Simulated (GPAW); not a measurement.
GPAW run on a single layer of MoS2 with vacuum along c (P1, 3 atoms in the cell): self-consistent single point.

Computed with LDA (Perdew-Wang 92), GPAW PAW datasets LDA (gpaw-data 1.0.1) (plane waves; GPAW).

The change in words: atoms moved at random. Reference geometry:
```yaml
crystal:
  lattice:
    - [3.14497, 0.00000, 0.00000]
    - [-1.57248, 2.72362, 0.00000]
    - [0.00000, 0.00000, 17.12138]
  atoms:
    - { symbol: Mo, position: [0.00000, 0.00000, 0.00000] }
    - { symbol: S, position: [0.33333, 0.66667, 0.08949] }
    - { symbol: S, position: [0.33333, 0.66667, 0.91051] }
```

Reference input (self-consistent single point, DFT LDA (Perdew-Wang 92), plane waves, GPAW PAW datasets LDA (gpaw-data 1.0.1)): mode = pw; ecut = 600 eV; xc = LDA; kpts = 6 6 1; mesh shift (steps) = 0 0 0; occupations.name = fixed-uniform; nbands = -4; convergence.forces = 0.001 eV/Å; convergence.bands = -2; symmetry.symmorphic = false; symmetry.tolerance = 0.0005; maxiter = 150. This run's input differs from it in these lines:

```diff
@@ -8,5 +8,5 @@
                     [0.000000, 0.000000, 17.121384]],
-              scaled_positions=[[0.000000, 0.000000, 0.000000],
-                                [0.333333, 0.666667, 0.089490],
-                                [0.333333, 0.666667, 0.910510]],
+              scaled_positions=[[-0.001423, 0.002665, 0.001234],
+                                [0.337881, 0.684612, 0.087541],
+                                [0.330208, 0.646057, 0.911225]],
               pbc=True)
```

Output, abridged:

```
     iter     time        total  log10-change:
                         energy   eigst   dens  force
iter:   1 --:--:--   -26.092894   +0.65
iter:   2 --:--:--   -25.787431   -0.23  -1.14
iter:   3 --:--:--   -25.036358   -0.80  -1.19
iter:   4 --:--:--   -24.830521   -1.25  -1.32
iter:   5 --:--:--   -24.789350   -1.02  -1.42
iter:   6 --:--:--   -25.002418   -0.99  -1.67
iter:   7 --:--:--   -24.691630   -1.54  -1.55
iter:   8 --:--:--   -24.680295   -2.16  -2.06
iter:   9 --:--:--   -24.677996   -3.01  -2.42
iter:  10 --:--:--   -24.677489c  -3.57  -2.75
iter:  11 --:--:--   -24.677387c  -4.59  -2.82
   [... lines left out ...]
iter:  14 --:--:--   -24.676948c  -4.23  -2.98
iter:  15 --:--:--   -24.676952c  -5.04  -3.29
iter:  16 --:--:--   -24.676952c  -5.09  -3.30
iter:  17 --:--:--   -24.676942c  -4.95  -3.59
iter:  18 --:--:--   -24.676922c  -5.42  -3.57
iter:  19 --:--:--   -24.676922c  -6.64  -4.25c
iter:  20 --:--:--   -24.676922c  -7.21  -4.30c
iter:  21 --:--:--   -24.676927c  -6.00  -4.39c
iter:  22 --:--:--   -24.676923c  -6.67  -3.95
iter:  23 --:--:--   -24.676922c  -6.93  -4.32c
iter:  24 --:--:--   -24.676922c  -7.86c -4.75c
iter:  25 --:--:--   -24.676922c  -7.51c -4.74c -2.06
iter:  26 --:--:--   -24.676922c  -8.73c -5.35c -3.25c
Converged after 26 iterations.

Dipole moment: (-3.317118, 1.879944, -2.561604) |e|*Ang

Energy contributions relative to reference atoms: (reference = -131668.980924)

Kinetic:         +6.251681
Potential:      -10.848709
External:        +0.000000
XC:             -19.946203
Entropy (-ST):   +0.000000
Local:           -0.133691
SIC:             +0.000000
--------------------------
Free energy:    -24.676922
Extrapolated:   -24.676922

Showing only first 2 kpts
 Kpt  Band  Eigenvalues  Occupancy
  0    11     -2.86014    2.00000
  0    12     -1.16136    2.00000
  0    13      1.42092    0.00000
  0    14      1.66921    0.00000

  1    11     -2.32715    2.00000
  1    12     -1.46284    2.00000
  1    13      1.18629    0.00000
  1    14      1.38430    0.00000

Fermi level: -0.42967

Gap: 1.463 eV
Transition (v -> c):
   [... lines left out ...]
Direct gap: 1.673 eV
Transition at: (s=0, k=14, n=12, [0.33, 0.33, 0.00])
Energy (eV): -24.676922

Forces in eV/Ang:
  0 Mo    0.23494   -0.20742   -1.03875
  1 S     0.05011   -0.44142    1.24552
  2 S    -0.28500    0.64879   -0.20708

Stress tensor:
     0.000349    -0.000534    -0.003501
    -0.000534     0.000385     0.011270
    -0.003501     0.011270    -0.014497
Stress (GPa, Voigt): [ 0.0559  0.0617 -2.3226  1.8057 -0.5609 -0.0855]
```

The run converged in 26 iterations. GPAW prints stress with tension positive. Stress and pressure are taken over the whole cell, vacuum included, so their size depends on the cell height. Against the reference run the free energy rises by 23.6 meV/atom, the pressure goes from -0.28 to 0.73 GPa, the largest force goes from 0.189 to 1.322 eV/Å and the gap on the mesh goes from 1.658 to 1.463 eV.

The starting cell comes from a database of computed structures (which also holds hypothetical and non-ambient phases and stackings), without a prior relaxation at this level. Its lattice was rescaled by a random factor within 2.5 % of one. For this run, on top of that: atoms moved at random. Forces in this geometry exceed 1 eV/Å.

Cost on one core of a shared machine: roughly 90 s.
